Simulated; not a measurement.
# By hand: energy of one form of SiC over another

This concerns the energy of one form of SiC over another. The value is E(A) − E(B), in meV per atom.

A: SiC (NiAs type, P6₃/mmc), 4 atoms in the cell; this is a structure built by hand that this text hasn't matched to a measured one.
```xyz
4
Lattice="2.8707 0.0000 0.0000 -1.4354 2.4861 0.0000 0.0000 0.0000 4.7538" Properties=species:S:1:pos:R:3 pbc="T T T"
Si     0.0000     0.0000     0.0000
Si     0.0000     0.0000     2.3769
C      0.0000     1.6574     1.1884
C      1.4354     0.8287     3.5653
```

B: SiC (rock salt, Fm-3m), 2 atoms in the cell; this is a structure built by hand that this text hasn't matched to a measured one.
```
CSi
1.0
    0.00000     2.02755     2.02755
    2.02755     0.00000     2.02755
    2.02755     2.02755     0.00000
Si C
1 1
Direct
  0.00000   0.00000   0.00000
  0.50000   0.50000   0.50000
```

The program with PAW potentials; structures come from PBE relaxations, nuclei static, no net charge. The program runs with its PAW set soft_1. Other levels take these structures. The lattices are those relaxed with PBE, so at other levels the solids can be strained, which adds to the spread. A dispersion term (D3(BJ), or D4 for r2SCAN) was computed beside these levels and is taken off wherever the name lacks it.

Total energies of the cells in eV, at zero smearing width. They compare only within one column; the weights balance every element.

```csv
cell,atoms,weight,PBE,RPBE
A: SiC (NiAs type),4,+1,-1771.19489,-1779.77602
B: SiC (rock salt),2,−2,-885.68744,-889.97105
```

PBE: (-1771.19489) − 2 × (-885.68744) = 0.180 eV; dividing by 4 atoms gives 45 meV/atom.

RPBE: (-1779.77602) − 2 × (-889.97105) = 0.166 eV; dividing by 4 atoms gives 42 meV/atom.

What follows from the PBE value: Against the thermal energy at 300 K, k_BT = 25.9 meV, the difference of 45.0 meV per atom is 1.7 k_BT. To turn the order at 1000 K, where k_BT = 86.2 meV, the higher one would need 0.52 k_B per atom more entropy.
